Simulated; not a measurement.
The reference is ZrN in the rock salt structure (space group Fm-3m, No. 225; a = 4.553 Å; relaxed with 0.1 eV smearing). Axes: x, y, z lie along the cube axes.

The values are results of PBEsol, no spin-orbit coupling, earlier PAW set, not measurements.

Strains are applied to the cell and any free atomic positions relax.

One change was made to it. Results:

```tsv
quantity	base	after
pressure (mean of the normal stresses, compression positive)	0.0 GPa	-0.9 GPa
energy relative to the base (free energy F)	0 meV/atom	+9.8 meV/atom
```

Question: Which of these changes matches the shifts?
A. strain tensor (xx, yy, zz, yz, xz, xy) = (−0.88, +1.76, −0.38, +0.76, +0.37, −1.01) %
B. uniaxial strain ε_zz = +4.32 %
C. isotropic strain +2.01 %

Answer: A, strain tensor (xx, yy, zz, yz, xz, xy) = (−0.88, +1.76, −0.38, +0.76, +0.37, −1.01) %. For comparison, the energy relative to the base in the other runs: isotropic strain +2.01 % gives +34 meV/atom; uniaxial strain ε_zz = +4.32 % gives +34 meV/atom.

No phonon test of stability was made. All final runs are without spin polarisation. An odd electron count without spin: ZrN.
